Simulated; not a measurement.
Reference: ZnTe (F-43m), r2SCAN with spin-orbit coupling, rigid bands (plane waves, PAW); axes and stresses refer to this cell.

```
ZnTe
1.0
    0.00000     3.05676     3.05676
    3.05676     0.00000     3.05676
    3.05676     3.05676     0.00000
Zn Te
1 1
Cartesian
  3.05676   3.05676   3.05676
  1.52838   1.52838   1.52838
```

The hole conductivity mass is 0.48 mₑ and the electron conductivity mass is 0.118 mₑ. The band gap comes out as 1.52 eV.

Problem. Change: hydrostatic pressure -2 GPa. What happens to hole conductivity mass, electron conductivity mass, band gap?

Solution. hole conductivity mass rises to 0.51 mₑ; electron conductivity mass falls to 0.108 mₑ; band gap shrinks to 1.30 eV.

Problem. Change: hydrostatic pressure 10 GPa. What happens to hole conductivity mass, electron conductivity mass, band gap?

Solution. hole conductivity mass falls to 0.38 mₑ; electron conductivity mass goes up to 0.35 mₑ; band gap increases to 1.95 eV.

Problem. Change: hydrostatic pressure 2 GPa. What happens to hole conductivity mass, electron conductivity mass, band gap?

Solution. hole conductivity mass decreases to 0.45 mₑ; electron conductivity mass rises to 0.125 mₑ; band gap goes up to 1.71 eV.

Problem. Change: hydrostatic pressure 5 GPa. What happens to hole conductivity mass, electron conductivity mass, band gap?

Solution. hole conductivity mass falls to 0.42 mₑ; electron conductivity mass increases to 0.160 mₑ; band gap rises to 1.95 eV.

Masses are for dilute carriers at 300 K, harmonic means over directions unless an axis is named. Stresses and pressures are the targets of the relaxation.  The structure type is held under load, also where the real crystal would transform.
